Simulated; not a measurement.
# TiB2 under a change: tensor shear ε_xz = +0.86 %

Base system: TiB$_{2}$ (space group P6/mmm, No. 191; a = 2.994 Å, c = 3.160 Å). Axes: x lies along a and z along c of the hexagonal cell.

One thing is altered: tensor shear ε_xz = +0.86 % (engineering shear γ = 0.0172), atoms relaxed at fixed cell.

All numbers come from LDA (PAW, no spin-orbit coupling). k-mesh 13×13×10 (Γ-centred); smearing 0.05 eV (Fermi–Dirac).

The volume per atom hardly moves (from 8.18 Å³ to 8.17 Å³) and the space group goes from P6/mmm (No. 191) to C2/m (No. 12). The shortest interatomic distance stays 1.729 Å and the energy rises by 2.2 meV/atom. The pressure (mean of the normal stresses, compression positive) is nearly the same (0.0 GPa before the shear, 0.1 GPa after it) and the band gap remains zero. The stress (xx, yy, zz, yz, xz, xy; compression positive) is (0.1, 0.0, 0.2, 0.0, -5.0, 0.0) GPa (rough).

Final structure:

```xyz
3
Lattice="2.9939 0.0000 0.0257 -1.4970 2.5928 -0.0129 0.0272 0.0000 3.1595" Properties=species:S:1:pos:R:3 pbc="T T T"
Ti     0.0000     0.0000     0.0000
B      1.5105     0.8643     1.5926
B      0.0136     1.7285     1.5798
```

A case with no gap was solved on a k-mesh chosen for an insulator, which is coarse for it. Without a gap, meshes like the base's 13×13×10 leave anisotropic stresses uncertain by several tenths of a GPa, and small strain energies with them. The cells carry an imposed strain or load. No phonon test of stability was made. The final runs are not spin-polarised.
